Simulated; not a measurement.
# Variants of one calculation on a (100) slab of PbTiO3 (cut from a parent of space group no. 221; 15 atoms in the cell)

```xyz
15
Lattice="3.9982 0.0000 0.0000 0.0000 3.9982 0.0000 0.0000 0.0000 25.9250" Properties=species:S:1:pos:R:3 pbc="T T T"
Ti     1.9991     1.9991     8.0000
Ti     1.9991     1.9991    11.9700
Ti     1.9991     1.9991    15.9400
Pb     0.0000     0.0000     9.9850
Pb     0.0000     0.0000    13.9550
Pb     0.0000     0.0000    17.9250
O      0.0000     1.9991     8.0000
O      1.9991     1.9991     9.9850
O      1.9991     0.0000     8.0000
O      0.0000     1.9991    11.9700
O      1.9991     1.9991    13.9550
O      1.9991     0.0000    11.9700
O      0.0000     1.9991    15.9400
O      1.9991     1.9991    17.9250
O      1.9991     0.0000    15.9400
```

Base run A: PBE, PAW files, self-consistent single point.

Its settings: basis.ecutwfc = 420 eV; kpoints.mp_grid.grid = 7 7 1; hamiltonian.xc = pbe; hamiltonian.pseudopotentials = {kind: paw} (the program's default PAW files); scf.occupations.method = methfessel_paxton; scf.occupations.width = 0.1 eV; efield.axis = 3; efield.dipole_correction = true.

The starting cell has typed, rounded lattice constants, without a prior relaxation at this level. The slab is cut from that crystal, and its faces are unrelaxed. Its lattice was rescaled in the plane by a random factor within 2.5 % of one. Spin-orbit coupling is off. Spin polarisation is off, though cut faces can carry moments; a gap of a slab can lie between surface states. In the base run, forces exceed 1 eV/Å.

ΔF is the free energy per atom less that of run A. 

Runs:
- B: crystal.symmetry.detect: default → false
- C: efield.axis: 3 → default; efield.dipole_correction: true → default
- D: scf.mixing.preconditioner: default (the program chose LDOS) → kerker; scf.mixing.q_tf: default → 0.5
- E: scf.mixing.algorithm: default (the program chose MSR1) → broyden; scf.mixing.beta: default → 0.7
- F: scf.mixing.algorithm: default (the program chose MSR1) → broyden
- G: scf.eigensolver.kind: default (the program chose band_cg) → davidson

```tsv
run	ΔF (meV/atom)	largest force (eV/Å)	gap on the mesh (eV)	k-points
A	0.00	2.608	1.246	10
B	0.00	2.608	1.246	25
C	-0.17	2.656	1.275	10
D	0.00	2.608	1.246	10
E	0.00	2.608	1.246	10
F	0.00	2.608	1.246	10
G	0.00	2.608	1.246	10
```

Run G against A: The free energy hardly moves (within 1 meV/atom), the largest force stays at 2.608 eV/Å and the gap on the mesh stays at 1.246 eV.

Run C against A: The free energy is nearly the same (within 1 meV/atom), the largest force goes from 2.608 to 2.656 eV/Å and the gap on the mesh goes from 1.246 to 1.275 eV.

Keys are those of the program.
